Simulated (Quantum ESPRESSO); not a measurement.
**σyy against uniaxial strain in zinc-blende GaAs (space group 216): C12 (Quantum ESPRESSO, PBEsol)**

```
GaAs
1.0
    0.00000     2.83349     2.83349
    2.79099     0.00000     2.83349
    2.79099     2.83349     0.00000
Ga As
1 1
Cartesian
  0.00000   0.00000   0.00000
  4.18648   4.25023   4.25023
```

Level of theory: PBEsol, GBRV 1.5 ultrasoft (PBESOL) pseudopotentials (plane waves; Quantum ESPRESSO). Settings: ecutwfc = 65 Ry; ecutrho = 325 Ry; occupations = smearing; smearing = fd; degauss = 0.000734986 Ry; potentials = {Ga: ga_pbesol_v1.4.uspp.F.UPF, As: as_pbesol_v1.uspp.F.UPF}; K_POINTS = automatic 12 12 12 0 0 0; conv_thr = 1e-10 Ry; mixing_beta = 0.4. The cell above is the first row's. The rows stretch one cube axis (x) by the strain ε and hold the other two. Stress is positive in tension. In all rows fractional positions and the k mesh are held.

| ε (%) | σyy (GPa) |
|---|---|
| -1.5 | -0.60 |
| -1.0 | -0.33 |
| -0.5 | -0.07 |
| 0.0 | 0.18 |
| 0.5 | 0.42 |
| 1.0 | 0.65 |
| 1.5 | 0.88 |
| 2.0 | ? |

The 7 complete rows are fitted with a parabola, σyy against ε. Least squares gives σyy = 0.179 + 0.4921·ε - 0.0176·ε². Residuals (row less fit): -0.001, 0.001, 0.001, 0.001, -0.001, -0.003, 0.002; standard error 0.002 (degrees of freedom: 4). The slope at ε = 0, 0.4921 GPa per cent, gives C12 ≈ 100 × 0.4921 = 49 GPa, for the static lattice.

**Question.** Predict the withheld σyy at ε = 2.0 from the fit, and compare with the calculation.

**Answer.** σyy = 0.179 + 0.4921 × 2.0 - 0.0176 × 2.0² = 1.093 GPa. The calculation gives 1.09 GPa, which the fit meets to the printed digits. The row lies outside the fitted rows, so this is an extrapolation.

Carrying the step between the two nearest rows on in a straight line would have given 1.11, off by 0.02; series whose last step already gives the withheld value aren't shown. The reference cell has the volume at which an earlier scan in this program and functional put its minimum by a fit. The runs keep the symmetry of the cell, so they don't test it for distortions. The unstrained cell stands at a pressure of -0.18 GPa, and the constants belong to that pressure. By symmetry this strain leaves no force on the atoms; the largest in the rows is 0.000 eV/Å. Cutoffs and mesh are single choices, not tested for convergence of this quantity. Series with a scatter that would blur these digits, or in which a gap closes, are not shown. Strain series were run only where this level's volume lies within 10 % of a first guess from the measured size.
